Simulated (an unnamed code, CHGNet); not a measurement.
**HgO (P3₂21, No. 154; start mp-1077107; the hexagonal, cinnabar-type phase, not orthorhombic montroydite): properties by level of theory**

| level (code) | lattice constant a (Å) | c axis length (Å) |
|---|---|---|
| CHGNet 0.3.0 (CHGNet) | 3.726 | 9.021 |
| LDA (unnamed code) | 3.522 | 8.617 |
| PBEsol (unnamed code) | 3.614 | 8.746 |
| PBE-D3(BJ) (unnamed code) | 3.662 | 8.841 |

Caveats: the relaxation could not lower the start's symmetry, so the cell can be a saddle point above a distorted one (CHGNet 0.3.0, LDA, PBEsol, PBE-D3(BJ)). The unnamed code's density-functional and Hartree–Fock values are scalar-relativistic unless marked +SOC, with PAW data made under PBE.

Computed values are for the static lattice.

The start named mp-1077107 is a Materials Project structure.

The unnamed code is a program for electronic structure.
